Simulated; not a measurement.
Starting structure for a constructed model of the (110) surface of bcc Ta, a layer of Sn in place of the third plane (bottom of the slab: a bare face, its two planes held).

```yaml
crystal:
  lattice:
    - [2.87436, 0.00000, 0.00000]
    - [-0.95812, 2.70998, 0.00000]
    - [0.00000, 0.00000, 27.50000]
  atoms:
    - { symbol: Ta, position: [0.50000, 0.50000, 0.29341] }
    - { symbol: Ta, position: [0.00000, 0.00000, 0.37875] }
    - { symbol: Ta, position: [0.50000, 0.50000, 0.46409] }
    - { symbol: Sn, position: [0.00000, 0.00000, 0.54267] }
    - { symbol: Ta, position: [0.50000, 0.50000, 0.62125] }
    - { symbol: Ta, position: [0.00000, 0.00000, 0.70659] }
```

Calculation: PBE (plane waves to 420 eV, PAW).

Slab: 6 atoms, 11.4 Å thick at the start; k 14x14x1, smearing 0.1 eV, dipole-corrected; 2 atoms held, the rest relaxed; held to the start's symmetry, so lower structures may exist; no spin, no spin-orbit, no U. Held atoms (counted from 1): 1, 2.

Problem. Which atoms move most when this structure relaxes, how far, and what energy is gained?

Solution. the energy falls by 0.44 eV. In PBE it is, or lies within 0.01 eV a 1x1 cell of, the lowest of the 2 structures of its composition computed so far; larger cells were not tried. Moves over a fifth of the largest (Å, atoms counted from 1):

| atom | Δx | Δy | Δz |
|---|---|---|---|
| Ta5 | 0.00 | 0.00 | 0.47 |
| Ta6 | 0.00 | 0.00 | 0.35 |
| Sn4 | 0.00 | 0.00 | 0.21 |

Path of the relaxation:

```csv
step,E − E_final (eV),largest force component (eV/Å)
1,0.438,2.272
2,0.121,0.674
3,0.024,0.127
4,0.000,0.026
5,0.000,0.002
```
